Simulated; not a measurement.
Surface energy of the (310) surface of fcc Ca in its 1x1 cell, outermost plane spacing 0.87 Å in the ideal cut, worked from total energies, which count from the potentials' own zero.

These are PBEsol, at the PBE geometry (plane waves to 420 eV, PAW) values and carry that method's errors.

Slab: 13 atoms, 10.5 Å thick at the start (thin: gaps and levels are the slab's own); k 7x5x1, smearing 0.1 eV, dipole-corrected; single point; on the structure that PBE left under its start's symmetry; no spin, no spin-orbit, no U.

```
quantity                                             value
------------------------------------------  --------------
slab, Ca13                                  -23314.9967 eV
bulk cell, Ca, on the slab's in-plane mesh   -1793.7295 eV
area of one face                                 48.353 Å²
```

Problem. What surface energy follows, as the mean over the slab's two faces?

Solution. the slab holds N = 13 bulk cells, so E(slab) − N·E(bulk) = 3.487 eV. Divided by 2A = 96.71 Å² this is 36.1 meV/Å², and with 1 eV/Å² = 16.02 J/m², γ = 0.58 J/m².
